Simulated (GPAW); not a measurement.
**Short convergence ladders for AlSb (F-43m, 2 atoms in the cell)**

```yaml
crystal:
  lattice:
    - [0.00000, 3.06079, 3.06079]
    - [3.06079, 0.00000, 3.06079]
    - [3.06079, 3.06079, 0.00000]
  atoms:
    - { symbol: Al, position: [0.00000, 0.00000, 0.00000] }
    - { symbol: Sb, position: [0.25000, 0.25000, 0.25000] }
```

Base method: PBE, GPAW PAW datasets PBE (gpaw-data 1.0.1) (plane waves; GPAW).

Base settings: mode = pw; ecut = 550 eV; xc = PBE; kpts = 5 5 5; mesh shift (steps) = 0 0 0; occupations.name = fermi-dirac; occupations.width = 0.01 eV; nbands = -8; convergence.density = 1e-05 e/electron; convergence.bands = -6.

The count of work is k-points × plane waves × bands × iterations; it is no time. 

**The force threshold of a relaxation**

On AlSb (R3m, 2 atoms in the cell): one atom moved by 0.15 angstrom.

In this ladder: optimizer = BFGS.

The mesh stays at the base's, so the ladder's end is converged at best in this setting alone.

Only quantities that move along the ladder and can be compared are tabulated.

| fmax | free energy less the last step's (meV/atom) | largest force left (eV/Å) | relaxation steps |
|---|---|---|---|
| 0.2 eV/Å | 0.77 | 0.1650 | 2 |
| 0.1 eV/Å | 0.02 | 0.0237 | 3 |
| 0.05 eV/Å | 0.02 | 0.0237 | 3 |
| 0.03 eV/Å | 0.02 | 0.0237 | 3 |
| 0.02 eV/Å | 0.00 | 0.0005 | 4 |
| 0.01 eV/Å | 0.00 | 0.0005 | 4 |
| 0.005 eV/Å | 0.00 | 0.0005 | 4 |
| 0.002 eV/Å | 0.00 | 0.0005 | 4 |
| 0.001 eV/Å | 0.00 | 0.0005 | 4 |

Coarsest fmax that holds the largest force left within 0.005 eV/Å of the last step, with all finer ones: 0.02 eV/Å; the step before is off by 0.023 eV/Å.

Coarsest fmax that holds the free energy within 0.1 meV/atom of the last step, with all finer ones: 0.1 eV/Å; the step before is off by 0.77 meV/atom.

**The size of a vacancy's supercell**

On AlSb (F-43m, 4 atoms in the cell), and larger cells.

Steps: 2 x 1 x 1 supercell, one Sb atom taken out, nothing relaxed; 2 x 2 x 1 supercell, one Sb atom taken out, nothing relaxed; then 2 x 2 x 2 and 3 x 2 x 2, with the mesh thinned roughly in proportion (3 x 5 x 5, 3 x 3 x 5, 3 x 3 x 3 and 2 x 3 x 3). The cell's shape and the mesh thus change along with its size.

All runs are spin-paired, although each cell with the vacancy has an odd number of electrons; a spin-polarised state, which may lie lower, was not tried.

Only quantities that move along the ladder and can be compared are tabulated.

| atoms | energy of the cell with the vacancy less the whole one (holds the removed atom on the program's zero: only its change counts) (eV) | count of work / last |
|---|---|---|
| 4 | 7.164 | 0.15 |
| 8 | 7.530 | 0.23 |
| 16 | 7.598 | 0.22 |
| 24 | 7.827 | 1.0 |

Smallest size that holds the energy of the cell with the vacancy less the whole one (holds the removed atom on the program's zero: only its change counts) within 0.1 eV: not settled: the last two steps still differ by 0.23 eV, over half the tolerance, so the ladder does not show it.

On the base run: the starting cell has typed, rounded lattice constants, without a prior relaxation at this level. Its lattice was rescaled by up to half a per cent.
